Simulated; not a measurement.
Start of a relaxation of (ZnSe)3/(ZnTe)9 zinc blende (001) superlattice on ZnTe:

```yaml
crystal:
  lattice:
    - [4.36992, 0.00000, 0.00000]
    - [0.00000, 4.36992, 0.00000]
    - [0.00000, 0.00000, 35.95800]
  atoms:
    - { symbol: Zn, position: [0.00000, 0.00000, 0.00000] }
    - { symbol: Se, position: [0.50000, 0.00000, 0.03777] }
    - { symbol: Zn, position: [0.50000, 0.50000, 0.07553] }
    - { symbol: Se, position: [0.00000, 0.50000, 0.11330] }
    - { symbol: Zn, position: [0.00000, 0.00000, 0.15107] }
    - { symbol: Se, position: [0.50000, 0.00000, 0.18883] }
    - { symbol: Zn, position: [0.50000, 0.50000, 0.22660] }
    - { symbol: Te, position: [0.00000, 0.50000, 0.26956] }
    - { symbol: Zn, position: [0.00000, 0.00000, 0.31253] }
    - { symbol: Te, position: [0.50000, 0.00000, 0.35550] }
    - { symbol: Zn, position: [0.50000, 0.50000, 0.39846] }
    - { symbol: Te, position: [0.00000, 0.50000, 0.44143] }
    - { symbol: Zn, position: [0.00000, 0.00000, 0.48440] }
    - { symbol: Te, position: [0.50000, 0.00000, 0.52737] }
    - { symbol: Zn, position: [0.50000, 0.50000, 0.57033] }
    - { symbol: Te, position: [0.00000, 0.50000, 0.61330] }
    - { symbol: Zn, position: [0.00000, 0.00000, 0.65627] }
    - { symbol: Te, position: [0.50000, 0.00000, 0.69923] }
    - { symbol: Zn, position: [0.50000, 0.50000, 0.74220] }
    - { symbol: Te, position: [0.00000, 0.50000, 0.78517] }
    - { symbol: Zn, position: [0.00000, 0.00000, 0.82813] }
    - { symbol: Te, position: [0.50000, 0.00000, 0.87110] }
    - { symbol: Zn, position: [0.50000, 0.50000, 0.91407] }
    - { symbol: Te, position: [0.00000, 0.50000, 0.95703] }
```

Level of theory: PBE (plane waves to 420 eV, PAW). Scalar-relativistic, without spin–orbit coupling. Its k-point mesh 6×6×1, Fermi–Dirac width 0.01 eV.

Held fixed: cell quantities a, b, angles; free forces relaxed under 0.02 eV/Å.

What does it relax into, and how much energy is released?

The energy falls by 0.035 eV, and the end has space group P-4m2, which the start had and the run cannot lower.

```yaml
crystal:
  lattice:
    - [4.36992, 0.00000, 0.00000]
    - [0.00000, 4.36992, 0.00000]
    - [0.00000, 0.00000, 35.59609]
  atoms:
    - { symbol: Zn, position: [0.00000, 0.00000, 0.00325] }
    - { symbol: Se, position: [0.50000, 0.00000, 0.04024] }
    - { symbol: Zn, position: [0.50000, 0.50000, 0.07686] }
    - { symbol: Se, position: [0.00000, 0.50000, 0.11330] }
    - { symbol: Zn, position: [0.00000, 0.00000, 0.14973] }
    - { symbol: Se, position: [0.50000, 0.00000, 0.18636] }
    - { symbol: Zn, position: [0.50000, 0.50000, 0.22335] }
    - { symbol: Te, position: [0.00000, 0.50000, 0.26645] }
    - { symbol: Zn, position: [0.00000, 0.00000, 0.30967] }
    - { symbol: Te, position: [0.50000, 0.00000, 0.35306] }
    - { symbol: Zn, position: [0.50000, 0.50000, 0.39643] }
    - { symbol: Te, position: [0.00000, 0.50000, 0.43980] }
    - { symbol: Zn, position: [0.00000, 0.00000, 0.48317] }
    - { symbol: Te, position: [0.50000, 0.00000, 0.52655] }
    - { symbol: Zn, position: [0.50000, 0.50000, 0.56992] }
    - { symbol: Te, position: [0.00000, 0.50000, 0.61330] }
    - { symbol: Zn, position: [0.00000, 0.00000, 0.65668] }
    - { symbol: Te, position: [0.50000, 0.00000, 0.70005] }
    - { symbol: Zn, position: [0.50000, 0.50000, 0.74343] }
    - { symbol: Te, position: [0.00000, 0.50000, 0.78680] }
    - { symbol: Zn, position: [0.00000, 0.00000, 0.83017] }
    - { symbol: Te, position: [0.50000, 0.00000, 0.87354] }
    - { symbol: Zn, position: [0.50000, 0.50000, 0.91693] }
    - { symbol: Te, position: [0.00000, 0.50000, 0.96014] }
```
